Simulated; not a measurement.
A structure of (Ga,Si)(N,C) alloy cell GaC3NSi3 (wurtzite start) off equilibrium:

```
CELL_PARAMETERS angstrom
      6.20170     0.00000     0.00000
      0.00000     5.39927     0.00000
      0.00000     0.00000     5.10288
ATOMIC_POSITIONS crystal
  Si 0.00000 0.33148 0.99500
  Ga 0.50000 0.33126 0.00591
  Si 0.24572 0.83770 0.99979
  Si 0.75428 0.83770 0.99979
  Si 0.24572 0.16229 0.49979
  Si 0.75428 0.16229 0.49979
  Ga 0.50000 0.66874 0.50591
  Si 0.00000 0.66852 0.49500
  C  0.00000 0.33599 0.36860
  N  0.50000 0.31149 0.40026
  C  0.24371 0.83745 0.36732
  C  0.75629 0.83745 0.36732
  C  0.24371 0.16255 0.86732
  C  0.75629 0.16255 0.86732
  N  0.50000 0.68851 0.90026
  C  0.00000 0.66401 0.86860
```

Computed with PBE (plane waves to 420 eV, PAW). Scalar-relativistic, without spin–orbit coupling. Its k-point mesh 3×4×4, Fermi–Dirac width 0.01 eV.

Question: What forces act on the atoms (eV/Å, in the order given), and what is the pressure?

Answer: 
| atom | Fx | Fy | Fz |
|---|---|---|---|
| Si1 | 0.000 | -0.229 | -0.342 |
| Ga2 | 0.000 | -0.102 | -0.090 |
| Si3 | 0.238 | 0.180 | 0.054 |
| Si4 | -0.238 | 0.180 | 0.054 |
| Si5 | 0.238 | -0.180 | 0.054 |
| Si6 | -0.238 | -0.180 | 0.054 |
| Ga7 | 0.000 | 0.102 | -0.090 |
| Si8 | 0.000 | 0.229 | -0.342 |
| C9 | 0.000 | 0.201 | 0.102 |
| N10 | 0.000 | -0.165 | 0.037 |
| C11 | -0.572 | 0.188 | 0.093 |
| C12 | 0.572 | 0.188 | 0.093 |
| C13 | -0.572 | -0.188 | 0.093 |
| C14 | 0.572 | -0.188 | 0.093 |
| N15 | 0.000 | 0.165 | 0.037 |
| C16 | 0.000 | -0.201 | 0.102 |

Pressure: 0.94 GPa.
